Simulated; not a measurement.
Start of a relaxation of fcc Pd (1 1 1) on rutile SnO2 (1 0 1) (film strained to the substrate, started from cuts of the bulks and a machine-learned relaxation; slabs Sn10O16 and Pd16, which can lie off the formulas), prepared with a machine-learned potential:…

```yaml
crystal:
  lattice:
    - [5.81304, 0.00000, 0.01394]
    - [0.00000, 4.82742, -0.00988]
    - [2.47955, -2.46096, 21.91944]
  atoms:
    - { symbol: Sn, position: [0.09210, 0.97893, 0.04635] }
    - { symbol: Sn, position: [0.58380, 0.49322, 0.04569] }
    - { symbol: Sn, position: [0.36063, 0.06410, 0.17102] }
    - { symbol: Sn, position: [0.86067, 0.55627, 0.17024] }
    - { symbol: O, position: [0.86848, 0.70115, 0.08579] }
    - { symbol: O, position: [0.10466, 0.25420, 0.13098] }
    - { symbol: O, position: [0.37325, 0.82409, 0.08733] }
    - { symbol: O, position: [0.60375, 0.32313, 0.13128] }
    - { symbol: Sn, position: [0.61479, 0.12566, 0.29358] }
    - { symbol: Sn, position: [0.11390, 0.62573, 0.29369] }
    - { symbol: O, position: [0.12506, 0.78520, 0.20961] }
    - { symbol: O, position: [0.34926, 0.30923, 0.25560] }
    - { symbol: O, position: [0.62637, 0.87684, 0.20965] }
    - { symbol: O, position: [0.84920, 0.40216, 0.25524] }
    - { symbol: Sn, position: [0.86817, 0.18446, 0.41670] }
    - { symbol: Sn, position: [0.36876, 0.69388, 0.41636] }
    - { symbol: O, position: [0.37975, 0.84852, 0.33171] }
    - { symbol: O, position: [0.60186, 0.37121, 0.37795] }
    - { symbol: O, position: [0.87974, 0.94276, 0.33184] }
    - { symbol: O, position: [0.10137, 0.46736, 0.37799] }
    - { symbol: Sn, position: [0.13881, 0.26192, 0.54195] }
    - { symbol: Sn, position: [0.63506, 0.73896, 0.54209] }
    - { symbol: O, position: [0.62786, 0.91962, 0.45610] }
    - { symbol: O, position: [0.85312, 0.41577, 0.50148] }
    - { symbol: O, position: [0.12819, 0.99854, 0.45594] }
    - { symbol: O, position: [0.35283, 0.54596, 0.50066] }
    - { symbol: Pd, position: [0.16801, 0.03179, 0.63888] }
    - { symbol: Pd, position: [0.66727, 0.05684, 0.63999] }
    - { symbol: Pd, position: [0.90705, 0.55124, 0.63907] }
    - { symbol: Pd, position: [0.40630, 0.53603, 0.63862] }
    - { symbol: Pd, position: [0.11315, 0.74463, 0.74313] }
    - { symbol: Pd, position: [0.61042, 0.74555, 0.74264] }
    - { symbol: Pd, position: [0.86953, 0.24701, 0.74265] }
    - { symbol: Pd, position: [0.36629, 0.24348, 0.74311] }
    - { symbol: Pd, position: [0.07354, 0.45430, 0.84407] }
    - { symbol: Pd, position: [0.57068, 0.45148, 0.84471] }
    - { symbol: Pd, position: [0.81555, 0.95752, 0.84398] }
    - { symbol: Pd, position: [0.31613, 0.95192, 0.84573] }
    - { symbol: Pd, position: [0.01216, 0.17474, 0.94859] }
    - { symbol: Pd, position: [0.51364, 0.15439, 0.95122] }
    - { symbol: Pd, position: [0.78063, 0.67041, 0.94518] }
    - { symbol: Pd, position: [0.27873, 0.65495, 0.94853] }
```

The numbers are results of PBE (plane waves to 420 eV, PAW), not measurements. Scalar-relativistic, without spin–orbit coupling; the runs are not spin-polarised. Its k-point mesh 5×6×1, Fermi–Dirac width 0.05 eV.

Held fixed: cell quantities a, b, gamma; free forces relaxed under 0.04 eV/Å.

**Question.** What does it relax into, and how much energy is released?

**Answer.** The energy falls by 0.563 eV, and the end has space group P1.

```yaml
crystal:
  lattice:
    - [5.80865, 0.00071, 0.22616]
    - [0.00026, 4.82738, -0.02234]
    - [3.27706, -2.51694, 22.13600]
  atoms:
    - { symbol: Sn, position: [0.15764, 0.97664, 0.04771] }
    - { symbol: Sn, position: [0.65769, 0.48671, 0.04760] }
    - { symbol: Sn, position: [0.38436, 0.04952, 0.17140] }
    - { symbol: Sn, position: [0.88426, 0.54766, 0.17140] }
    - { symbol: O, position: [0.91472, 0.70567, 0.08843] }
    - { symbol: O, position: [0.13475, 0.23400, 0.13084] }
    - { symbol: O, position: [0.41456, 0.80105, 0.08852] }
    - { symbol: O, position: [0.63481, 0.31908, 0.13076] }
    - { symbol: Sn, position: [0.60585, 0.11504, 0.29375] }
    - { symbol: Sn, position: [0.10588, 0.61512, 0.29376] }
    - { symbol: O, position: [0.14007, 0.77025, 0.20991] }
    - { symbol: O, position: [0.35072, 0.29585, 0.25503] }
    - { symbol: O, position: [0.64015, 0.86883, 0.20989] }
    - { symbol: O, position: [0.85069, 0.39226, 0.25504] }
    - { symbol: Sn, position: [0.82726, 0.18066, 0.41610] }
    - { symbol: Sn, position: [0.32737, 0.68243, 0.41612] }
    - { symbol: O, position: [0.36120, 0.83772, 0.33244] }
    - { symbol: O, position: [0.57150, 0.36128, 0.37759] }
    - { symbol: O, position: [0.86114, 0.93447, 0.33244] }
    - { symbol: O, position: [0.07163, 0.45988, 0.37758] }
    - { symbol: Sn, position: [0.05395, 0.25330, 0.53971] }
    - { symbol: Sn, position: [0.55400, 0.74355, 0.53980] }
    - { symbol: O, position: [0.57686, 0.91094, 0.45667] }
    - { symbol: O, position: [0.79704, 0.42904, 0.49897] }
    - { symbol: O, position: [0.07691, 0.99617, 0.45660] }
    - { symbol: O, position: [0.29683, 0.52455, 0.49909] }
    - { symbol: Pd, position: [0.22446, 0.05133, 0.63085] }
    - { symbol: Pd, position: [0.72541, 0.04861, 0.63075] }
    - { symbol: Pd, position: [0.96180, 0.56246, 0.64441] }
    - { symbol: Pd, position: [0.46200, 0.55575, 0.64557] }
    - { symbol: Pd, position: [0.14050, 0.76830, 0.74451] }
    - { symbol: Pd, position: [0.64121, 0.76830, 0.74455] }
    - { symbol: Pd, position: [0.89354, 0.25239, 0.73995] }
    - { symbol: Pd, position: [0.39342, 0.25315, 0.74060] }
    - { symbol: Pd, position: [0.06945, 0.46225, 0.84298] }
    - { symbol: Pd, position: [0.56885, 0.46220, 0.84287] }
    - { symbol: Pd, position: [0.81656, 0.97729, 0.84689] }
    - { symbol: Pd, position: [0.31653, 0.97840, 0.84749] }
    - { symbol: Pd, position: [0.98462, 0.17951, 0.95682] }
    - { symbol: Pd, position: [0.48363, 0.18119, 0.95687] }
    - { symbol: Pd, position: [0.74794, 0.67410, 0.94177] }
    - { symbol: Pd, position: [0.24875, 0.66823, 0.94289] }
```
